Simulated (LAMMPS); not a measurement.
LAMMPS 22 Jul 2025, classical MD, BKS: SiO2, 5184 atoms.

* **task**: MD, nve
* **potential**: BKS
* **copies of the repeat unit**: 6×6×6
* **shape (slab and sphere leave vacuum in the box)**: bulk
* **steps**: 200
* **timestep**: 1 fs
* **neighbor skin**: 2 Å
* **neigh_modify**: every 1 delay 0 check yes
* **thermo**: 50
* **kspace_style**: pppm
* **pair cutoff**: 9 Å
* **newton**: on (default)
* **atom_modify sort (bins of 2 Å where set)**: 1000 (default)
* **comm_style**: brick (default)
* **box**: 43.8 × 43.8 × 43.8 Å
* **start**: generated ideal β-cristobalite lattice, warmed in an untimed run

All runs start from one configuration, warmed at this fixed volume for 1000 steps under a thermostat at 1200 K. The reference run has a mean temperature of 1200 K and a mean pressure of -1.0 GPa.

Yardstick: the run with kspace_accuracy = 1e-08, kspace_modify order 7, which is not proven converged either. Each setting ran once; only counts and results are compared.

Settings tried, all else as in the reference:
- kspace_accuracy = 0.001, kspace_modify order 5 diff ik (default)
- kspace_accuracy = 1e-06, kspace_modify order 5 diff ik (default)
- kspace_accuracy = 0.0001, kspace_modify order 5 diff ik (default)
- kspace_accuracy = 0.1, kspace_modify order 5 diff ik (default)
- kspace_accuracy = 0.01, kspace_modify order 5 diff ik (default)
- kspace_accuracy = 1e-05, kspace_modify order 5 diff ik (default)

**Question.** Which of these stay within 0.10 meV/atom in energy, 1.0 meV/Å in forces on 48 atoms (largest component) of the reference run?

**Answer.** Within it: kspace_accuracy = 1e-06, kspace_modify order 5 diff ik (default); kspace_accuracy = 1e-05, kspace_modify order 5 diff ik (default). Outside: kspace_accuracy = 0.0001, kspace_modify order 5 diff ik (default); kspace_accuracy = 0.001, kspace_modify order 5 diff ik (default); kspace_accuracy = 0.01, kspace_modify order 5 diff ik (default); kspace_accuracy = 0.1, kspace_modify order 5 diff ik (default).

```tsv
setting	k-space grid	energy against the reference	difference in forces on 48 atoms (largest component)
the reference	120×120×120	—	—
kspace_accuracy = 1e-06, kspace_modify order 5 diff ik (default)	108×108×108	−0.0015 meV/atom	0.018 meV/Å
kspace_accuracy = 1e-05, kspace_modify order 5 diff ik (default)	60×60×60	−0.023 meV/atom	0.24 meV/Å
kspace_accuracy = 0.0001, kspace_modify order 5 diff ik (default)	40×40×40	−0.16 meV/atom	1.4 meV/Å
kspace_accuracy = 0.001, kspace_modify order 5 diff ik (default)	24×24×24	−1.9 meV/atom	12 meV/Å
kspace_accuracy = 0.01, kspace_modify order 5 diff ik (default)	15×15×15	−16 meV/atom	91 meV/Å
kspace_accuracy = 0.1, kspace_modify order 5 diff ik (default)	8×8×8	−180 meV/atom	700 meV/Å
```

Total energies are compared; such shifts often cancel in part in energy differences. Energies and forces are those of the first step; by LAMMPS's own estimate the reference reaches a relative force accuracy of 4e-07. The tolerance is a choice made for this comparison.
